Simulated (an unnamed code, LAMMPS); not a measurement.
## Si well of 8 atomic layers along [001] in random Si0.5Ge0.5, interfaces one step of a layer

Cell 16.85 × 16.85 × 44.37 Å, Si366Ge210, 576 atoms. Prepared with LAMMPS with Tersoff's 1989 multicomponent potential (SiCGe.tersoff): minimisation of the atomic positions in this fixed cell, which the potential leaves under a tension of 3.5 GPa. 

That structure was relaxed on with PBE, support functions at accuracy medium on the grid of 370 eV in the unnamed code. Basis: localised support functions (accuracy medium) on a full density matrix. k-points: zone centre alone; occupations: Fermi-Dirac, 0.010 eV; spin polarisation not allowed. Scalar-relativistic, no spin-orbit coupling.

Task: What does DFT change in the classical structure, with the cell held fixed?

Result: The energy falls by 0.4 meV an atom over 3 steps; atoms move by 0.014 Å root mean square, 0.03 Å at most.
```
quantity                   classical minimum  after DFT steps
-------------------------  -----------------  ---------------
4-fold atoms (%)                       100.0            100.0
spread of bond angles (°)                1.2              1.4
```
